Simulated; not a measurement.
Consider a 40-atom cell of (Ga,Al)2O3 started in the beta-gallia structure, site fractions Ga 0.875, Al 0.125, short-range order 0.00 in the first shell of the mixed sites (0 is random, a negative value favours unlike neighbours), space group P1 at the end. Its start:

```yaml
crystal:
  lattice:
    - [0.00002, -6.12393, 0.00003]
    - [12.02860, -0.00003, -2.94257]
    - [-0.00104, -0.00003, 5.85298]
  atoms:
    - { symbol: Ga, position: [0.99986, 0.09227, 0.79472] }
    - { symbol: Ga, position: [0.50011, 0.09097, 0.79641] }
    - { symbol: Ga, position: [0.24744, 0.58722, 0.79257] }
    - { symbol: Al, position: [0.75231, 0.58795, 0.79283] }
    - { symbol: Ga, position: [0.99979, 0.90925, 0.20526] }
    - { symbol: Ga, position: [0.50023, 0.90942, 0.20581] }
    - { symbol: Ga, position: [0.24762, 0.40798, 0.20244] }
    - { symbol: Ga, position: [0.75250, 0.40749, 0.20204] }
    - { symbol: Ga, position: [0.99835, 0.65717, 0.31155] }
    - { symbol: Ga, position: [0.50166, 0.65600, 0.30999] }
    - { symbol: Ga, position: [0.24934, 0.15960, 0.31735] }
    - { symbol: Ga, position: [0.75057, 0.15965, 0.31680] }
    - { symbol: Al, position: [0.99917, 0.34345, 0.68005] }
    - { symbol: Ga, position: [0.50081, 0.34440, 0.69117] }
    - { symbol: Ga, position: [0.24997, 0.84058, 0.68672] }
    - { symbol: Ga, position: [0.74998, 0.83986, 0.68590] }
    - { symbol: O, position: [0.00041, 0.16470, 0.11051] }
    - { symbol: O, position: [0.49964, 0.16689, 0.11062] }
    - { symbol: O, position: [0.24987, 0.66276, 0.10690] }
    - { symbol: O, position: [0.75057, 0.65850, 0.09776] }
    - { symbol: O, position: [0.00004, 0.83576, 0.89118] }
    - { symbol: O, position: [0.49997, 0.83622, 0.89136] }
    - { symbol: O, position: [0.24044, 0.33978, 0.88488] }
    - { symbol: O, position: [0.75942, 0.33741, 0.88554] }
    - { symbol: O, position: [0.00050, 0.17900, 0.57009] }
    - { symbol: O, position: [0.49961, 0.17508, 0.56492] }
    - { symbol: O, position: [0.24960, 0.67149, 0.56275] }
    - { symbol: O, position: [0.75055, 0.66911, 0.57088] }
    - { symbol: O, position: [0.99756, 0.82557, 0.43586] }
    - { symbol: O, position: [0.50262, 0.82522, 0.43546] }
    - { symbol: O, position: [0.24013, 0.33006, 0.44320] }
    - { symbol: O, position: [0.75981, 0.32874, 0.44170] }
    - { symbol: O, position: [0.99983, 0.49638, 0.25658] }
    - { symbol: O, position: [0.50025, 0.49335, 0.25267] }
    - { symbol: O, position: [0.24982, 0.99688, 0.25679] }
    - { symbol: O, position: [0.75020, 0.99720, 0.25681] }
    - { symbol: O, position: [0.99109, 0.50211, 0.74542] }
    - { symbol: O, position: [0.50832, 0.50649, 0.74728] }
    - { symbol: O, position: [0.24956, 0.00398, 0.74420] }
    - { symbol: O, position: [0.75046, 0.00407, 0.74504] }
```

The mixing enthalpy is taken against the end members in the beta-gallia type (which need not be the stable form of Al2O3), relaxed in the same cell and mesh.

Method: PBE (plane waves to 420 eV, PAW). Scalar-relativistic, without spin–orbit coupling; PBE gaps are too small against experiment. Its k-point mesh 4×2×4, Fermi–Dirac width 0.01 eV.

| end member | weight | volume per atom (Å³) |
|---|---|---|
| Ga2O3 | 0.875 | 10.97 |
| Al2O3 | 0.125 | 9.65 |

Task: Predict the alloy's volume, bond lengths, mixing enthalpy and gap.

Result: volume per atom: 10.79 Å³
Ga–O bonds: 1.962 Å on average, from 1.851 to 2.134 (70)
Al–O bonds: 1.895 Å on average, from 1.784 to 2.024 (10)
mixing enthalpy per site of the mixed sublattice: 8 meV
departure of the mean lattice parameter from Vegard's line: under 0.15 %, inside the noise of the relaxations
PBE gap over the mesh and listed points off it: 2.24 eV
